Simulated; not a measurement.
**Effect of pressure 1.8 GPa on MgTe**

Base system: MgTe in the wurtzite structure (space group P6_3mc, No. 186; a = 4.577 Å, c = 7.456 Å).

Now apply this change: a hydrostatic pressure of 1.8 GPa.

Calculations: r2SCAN, no SOC. k-mesh 8×8×5 (Γ-centred); smearing 0.05 eV (Fermi–Dirac).

```csv
quantity,base,changed,shift
volume per atom,33.81 Å³,32.36 Å³,-1.455 Å³
density,3.73 g/cm³,3.90 g/cm³,+0.17 g/cm³
lattice parameter a,8.649 bohr,8.522 bohr,-0.1264 bohr
shortest interatomic distance,5.289 bohr,5.213 bohr,-0.0769 bohr
band gap (an upper bound: an edge found on the path is not a true extremum; both cells),3.16 eV,3.38 eV,+0.22 eV
```

Cost of the whole job for the changed cell (relaxation, final SCF and bands): roughly 2.6 core-minutes.

With Te present, leaving out spin-orbit coupling can change the band edges. Load acts through the strain it causes; cell and atoms are relaxed under it. No phonon test of stability was made.
